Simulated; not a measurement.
Band structure of Pt3Ti (P1, 4 atoms in the cell).

```
CELL_PARAMETERS angstrom
      3.92000     0.00000     0.00000
      0.00000     3.92000     0.00000
      0.00000     0.00000     3.92000
ATOMIC_POSITIONS crystal
  Ti 0.99370 0.01374 0.01280
  Pt 0.01022 0.48850 0.49204
  Pt 0.48836 0.01025 0.49282
  Pt 0.50772 0.48751 0.00234
```

Level of theory: PBE, PAW files (plane waves).

Settings: kpoints.mp_grid.grid = 5 5 5; hamiltonian.xc = pbe; hamiltonian.pseudopotentials = {kind: paw} (the program's default PAW files); scf.occupations.method = gaussian; scf.occupations.width = 0.0073 Ry; kpoints.band_path.npoints = 8.

The starting cell has typed, rounded lattice constants, without a prior relaxation at this level. Its atoms were displaced at random from the sites of space group no. 221. Spin-orbit coupling is off. Spin polarisation is off.

Levels in eV from the Fermi level, bands 30 to 37:
```json
[
 {"point": "Γ", "30": "-0.04", "31": "-0.03", "32": "-0.02", "33": "1.16", "34": "1.25", "35": "1.64", "36": "1.71", "37": "1.81"},
 {"point": "X", "30": "-2.60", "31": "-2.52", "32": "-1.44", "33": "-0.19", "34": "-0.15", "35": "0.02", "36": "0.52", "37": "0.77"},
 {"point": "M", "30": "-3.04", "31": "-2.36", "32": "-2.32", "33": "-2.22", "34": "0.24", "35": "0.28", "36": "0.39", "37": "1.40"},
 {"point": "R", "30": "-0.79", "31": "-0.75", "32": "-0.68", "33": "-0.48", "34": "-0.42", "35": "-0.37", "36": "1.14", "37": "1.16"}
]
```

Bands cross the Fermi level along this path, so the cell is metallic at this level.

Keys are those of the program.
